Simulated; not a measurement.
# Effective masses and thermopower of BAs under load (space group R3m)

```
AsB
1.0
   -0.01758     2.38774     2.38774
    2.38774    -0.01758     2.38774
    2.38774     2.38774    -0.01758
B As
1 1
Cartesian
 -0.00159  -0.00159  -0.00159
  1.19107   1.19107   1.19107
```

Computed with PBE with spin-orbit coupling, rigid bands (plane waves, PAW). Condition of this run: biaxial stress in (111) of -3.2 GPa (compression positive) (the target of the relaxation). Geometry: cell and atoms relaxed with PBEsol, then loaded as said.

The band gap comes out as 1.09 eV and the electron conductivity mass (300 K, dilute) is 0.31 mₑ. The hole conductivity mass (300 K, dilute) is 0.33 mₑ, the effective density of states N_c (300 K) is 3.6e19 cm⁻³ and the effective density of states N_v (300 K) comes out as 5.8e18 cm⁻³. The density-of-states mass, electrons is 1.28 mₑ. The density-of-states mass, holes is 0.38 mₑ and the Seebeck coefficient, n-type 1e19 cm⁻³, 300 K is -326 μV/K. The best n-type power factor at 300 K for τ = 10 fs (best axis; densities from 1e16 to 1e21 cm⁻³ tried, whether or not they can be reached) is 18.9 μW/(cm·K²) at 1e20 cm⁻³. The Seebeck coefficient, p-type 1e19 cm⁻³, 300 K is 229 μV/K. The best p-type power factor at 300 K for τ = 10 fs (best axis; densities from 1e16 to 1e21 cm⁻³ tried, whether or not they can be reached) comes out as 8.7 μW/(cm·K²) at 3e20 cm⁻³.

Rigid bands; masses and Seebeck coefficients take one relaxation time τ for all states and one kind of carrier; polarons and phonon drag are left out. Geometry: cell and atoms relaxed with PBEsol.
